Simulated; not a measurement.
A calculation on chalcopyrite LiInTe₂ returned lattice constant a 6.528 Å, lattice parameter c 12.793 Å, equilibrium volume per atom 34.08 Å³/atom, bulk modulus 23.4 GPa, cohesive energy 2.83 eV/atom, formation enthalpy -0.636 eV/atom.

For reference: equilibrium volume per atom 31.88 Å³/atom (measured, temperature not stated, not corrected to a static lattice, from a published cell, pressure not stated; as tabulated in Ma and Brik (2014), arXiv:1410.7489).

Problem. Which level of theory produced these numbers?
A. PBEsol-D3(BJ)
B. PBE
C. r²SCAN-D4
D. LDA

Solution. B, PBE

The others give: r²SCAN-D4 6.454 Å, 12.624 Å, 32.87 Å³/atom, 27.1 GPa, 3.00 eV/atom, -0.766 eV/atom; PBEsol-D3(BJ) 6.280 Å, 12.453 Å, 30.70 Å³/atom, 29.8 GPa, 3.39 eV/atom, -0.519 eV/atom; LDA 6.313 Å, 12.470 Å, 31.06 Å³/atom, 28.6 GPa, 3.45 eV/atom, -0.588 eV/atom.

Unless a cell is named, each level is at its own relaxed cell (LDA 31.06, PBE 34.08, PBEsol-D3(BJ) 30.70, r²SCAN-D4 32.87 Å³/atom).

The program's density-functional and Hartree–Fock values are scalar-relativistic unless marked +SOC, with PAW data made under PBE.
